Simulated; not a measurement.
The starting structures come from a database of crystals and need not be the phases stable at ambient conditions.

 Where the default PAW files enter, the runs use the earlier of the program's two default sets.

Consider the following.

```
TiO2
1.0
    3.76694     0.00000     0.00000
    1.88347     6.15358     0.00000
    0.00000     1.92833     6.32896
Ti O
4 8
Direct
  0.80471   0.39058   0.71624
  0.19529   0.60942   0.28376
  0.09993   0.80014   0.71040
  0.90007   0.19986   0.28960
  0.05835   0.88330   0.36998
  0.94165   0.11670   0.63002
  0.63807   0.72386   0.70660
  0.36193   0.27614   0.29340
  0.13281   0.73438   0.00471
  0.86719   0.26562   0.99529
  0.73651   0.52698   0.34750
  0.26349   0.47302   0.65250
```

Space group of this cell: C2/m. The cell is taken as given; by r2SCAN its mean pressure is -5.6 GPa.

The current runs along the normal of the first two printed vectors. All runs by the program, plane waves and PAW, without spin-orbit coupling; the base is r2SCAN.

```
run                                                      mean pressure (GPa)  gap (eV)  mid-gap κ (1/Å)
-------------------------------------------------------  -------------------  --------  ---------------
base                                                                    -5.6      3.12            0.382
all lengths scaled by 0.98                                               7.7      3.35            0.385
all lengths scaled by 1.02                                             -15.6         …                …
lda in place of r2scan                                                 -11.7      2.67            0.360
lengths across the current scaled by 0.98, ions clamped                  2.8      3.24            0.383
lengths across the current scaled by 1.02, ions clamped                -12.2         …                …
lengths along the current scaled by 0.97, ions clamped                   1.4      3.24            0.386
lengths along the current scaled by 1.03, ions clamped                 -10.9         …                …
pbesol in place of r2scan                                               -6.6      2.72            0.363
```

Some entries are withheld; supply them.


- all lengths scaled by 1.02, gap (eV): 2.89
- all lengths scaled by 1.02, mid-gap κ (1/Å): 0.377
- lengths across the current scaled by 1.02, ions clamped, gap (eV): 2.97
- lengths across the current scaled by 1.02, ions clamped, mid-gap κ (1/Å): 0.381
- lengths along the current scaled by 1.03, ions clamped, gap (eV): 2.96
- lengths along the current scaled by 1.03, ions clamped, mid-gap κ (1/Å): 0.377
